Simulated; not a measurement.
Base system: VBiO4 (space group I4_1/a, No. 88).

```
VBiO4
1.0
   -2.56052     2.56052     5.81154
    2.56052    -2.56052     5.81154
    2.56052     2.56052    -5.81154
Bi V O
2 2 8
Direct
  0.75000   0.25000   0.50000
  0.00000   0.00000   0.00000
  0.25000   0.75000   0.50000
  0.50000   0.50000   0.00000
  0.07985   0.96774   0.39015
  0.57759   0.68969   0.60985
  0.71774   0.82759   0.38789
  0.43969   0.32985   0.61211
  0.67015   0.28226   0.10985
  0.17241   0.56031   0.89015
  0.03226   0.42241   0.11211
  0.31031   0.92015   0.88789
```

Cartesian axes are those of the cell as printed.

Method: plane-wave PAW DFT at the r2SCAN level (unnamed code 500 eV), scalar-relativistic without spin-orbit coupling, earlier PAW set.

One thing is altered: the cell is stretched by 1.43 % along x with no lateral relaxation, atoms relaxed at fixed cell.

Problem. Predict the stress tensor and what it implies for the stiffness.

Solution. Stress of the strained cell less that of the base (GPa, compression positive):
```
  -2.55    0.29    0.00
   0.29   -1.80    0.00
   0.00    0.00   -1.20
```

Then −Δσ_ii/ε with ε = 0.0143 gives secant stiffness values (nonlinear terms included at this strain): C11 ≈ 178 GPa, C12 ≈ 126 GPa and C13 ≈ 84 GPa.

Whether these cells are dynamically stable was not tested. Seeded moments were not kept for the base. All final runs are without spin polarisation.
